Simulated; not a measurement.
Unnamed-code run on ZnSnP2 (I-42d, 8 atoms in the cell): self-consistent single point.

Method: PBE (plane waves, PAW; the unnamed code).

```xyz
8
Lattice="-2.8526 2.8526 5.7199 2.8526 -2.8526 5.7199 2.8526 2.8526 -5.7199" Properties=species:S:1:pos:R:3 pbc="T T T"
Zn     0.0000     2.8526     2.8600
Zn     0.0000     0.0000     0.0000
Sn     2.8526     0.0000     2.8600
Sn     0.0000     0.0000     5.7199
P      1.3043     1.4263     1.4300
P     -1.4263     1.5483     4.2899
P      1.5483     1.4263     7.1499
P      4.2788     1.3043    -1.4300
```

Reference input (self-consistent single point, DFT, PBE, plane waves, default PAW files): kpoints.mp_grid.grid = 4 4 4; hamiltonian.xc = pbe; hamiltonian.pseudopotentials = {kind: paw} (the program's default PAW files); scf.occupations.method = fixed. This run's input differs from it in these lines:

Unnamed-code input:
```diff
@@ -16,3 +16,3 @@
   mp_grid:
-    grid: [4, 4, 4]
+    grid: [6, 6, 6]
 hamiltonian:
```

Output, abridged:

```
SCF iter   1: F=—  HF=-21710.897019 eV  |F-HF|=—  |Δ(HF+E_count)|=         —  Δρ=6.58e-4  dr2=5.91e-4  ethr=1.77e-3  ⟨swp⟩=5.7  Hψ=5258  notcnv=0  defer=173
all-band conjugate gradients solve this SCF's bands
preconditioner: auto → Resta (q_TF=auto, 2.329 Å⁻¹)
SCF iter   2: F=—  HF=-21710.895088 eV  |F-HF|=—  |Δ(HF+E_count)|=   1.93e-3  Δρ=4.40e-4  dr2=3.02e-4  ethr=8.21e-7  ⟨swp⟩=3.1  Hψ=3218  notcnv=0  defer=180
   [... lines left out ...]
SCF iter   4: F=—  HF=-21710.895163 eV  |F-HF|=—  |Δ(HF+E_count)|=   6.60e-5  Δρ=1.26e-4  dr2=3.00e-5  ethr=1.04e-7  ⟨swp⟩=2.0  Hψ=2306  notcnv=0  defer=180
SCF iter   5: F=—  HF=-21710.895152 eV  |F-HF|=—  |Δ(HF+E_count)|=   1.01e-5  Δρ=5.23e-5  dr2=6.23e-6  ethr=4.16e-8  ⟨swp⟩=2.0  Hψ=1854  notcnv=0  defer=180
SCF iter   6: F=—  HF=-21710.895152 eV  |F-HF|=—  |Δ(HF+E_count)|=   4.60e-7  Δρ=1.32e-5  dr2=3.93e-7  ethr=8.65e-9  ⟨swp⟩=2.0  Hψ=2304  notcnv=0  defer=180
SCF iter   7: F=-21710.895152 eV  HF=-21710.895152 eV  |F-HF|=6.96e-9  |Δ(HF+E_count)|=   2.34e-7  Δρ=2.31e-6  dr2=8.37e-9  ethr=1.39e-10  ⟨swp⟩=16.5  Hψ=8688  notcnv=0
SCF 1 converged in 7 iterations: F = -21710.895152 eV  dr2 = 8.37e-9
Free energy (F): -21710.895152 eV
Internal energy: -21710.895152 eV  (E = F + TS)
E sigma→0 (E₀):  -21710.895152 eV
Fermi energy:    6.904819 eV
--- Forces (eV/Å), atoms counted from 1 ---
  atom   1  Zn     0.00000000     0.00000000    -0.00000000
  atom   2  Zn     0.00000000     0.00000000    -0.00000000
  atom   3  Sn     0.00000000    -0.00000000    -0.00000000
  atom   4  Sn     0.00000000    -0.00000000     0.00000000
  atom   5  P     -0.04183641     0.00000000     0.00000000
  atom   6  P     -0.00000000     0.04183641     0.00000000
  atom   7  P      0.04183641     0.00000000     0.00000000
  atom   8  P     -0.00000000    -0.04183641     0.00000000
--- Stress (GPa, compression-positive) ---
       -0.048171      -0.000000      -0.000000
       -0.000000      -0.048171       0.000000
       -0.000000       0.000000      -0.075968
  P = ⅓ Tr σ = -0.0574 GPa (-0.574 kbar)
  The stress holds the Pulay correction. Without it, at fixed plane waves, as pw.x and ABINIT print it: P = -0.1052 GPa
```

The run converged in 7 iterations. Against the reference run the free energy falls by 1.5 meV/atom, the pressure moves little (-0.08 to -0.06 GPa), the largest force goes from 0.037 to 0.042 eV/Å and the gap on the mesh moves little (0.683 to 0.684 eV).

The starting cell comes from a database of computed structures (which also holds hypothetical and non-ambient phases and stackings), without a prior relaxation at this level. Its lattice was rescaled by a random factor within 2.5 % of one. The unnamed code's pressure includes its estimate of the finite-basis (Pulay) stress.
